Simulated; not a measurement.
Start from AlAs in the zinc blende structure (space group F-43m, No. 216; a = 5.7284 Å).

The other end (x = 1) is MgAs in the zinc blende structure (space group F-43m, No. 216; a hypothetical phase, not in the database extracts checked): 28.09 Å³/atom, gap zero; this end may not be an ambient phase.

All numbers come from PBE (PAW; 420 eV plane waves; no SOC).

Mg replaces a fraction x of Al; each row is one arrangement (x, atoms in the cell, starting space group or random), fully relaxed.

One change was made to it. Results:

The volume per atom grows by 0.94 Å³, from 23.50 Å³ to 24.44 Å³; the mixing energy amounts to -0.01 eV/atom (to 0.01 eV only: unlike meshes or grids) (against an end that may be hypothetical); the mean first-shell distances comes out as Al–As 2.479 Å (end compound 2.480 Å), Mg–As 2.632 Å (end compound 2.633 Å); the band gap becomes zero (base: 1.50 eV).

Question: Which change produced these results?
(A) x(Mg) = 0.25, 8 atoms, Cm
(B) x(Mg) = 0.667, 6 atoms, P3m1
(C) x(Mg) = 0.75, 8 atoms, P-43m

Answer: A, x(Mg) = 0.25, 8 atoms, Cm. For comparison, the mean first-shell distances in the other runs: x(Mg) = 0.667, 6 atoms, P3m1 gives Al–As 2.457 Å (end compound 2.480 Å), Mg–As 2.648 Å (end compound 2.633 Å); x(Mg) = 0.75, 8 atoms, P-43m gives Al–As 2.453 Å (end compound 2.480 Å), Mg–As 2.644 Å (end compound 2.633 Å).

These are small ordered cells, not random alloys; other orderings at the same x differ. Whether these cells are dynamically stable was not tested. All final runs are without spin polarisation. An odd electron count without spin: MgAl3As4, MgAs and Mg3AlAs4. Under x(Mg) = 0.667, 6 atoms, P3m1 the cell changed shape so far that it is another structure.
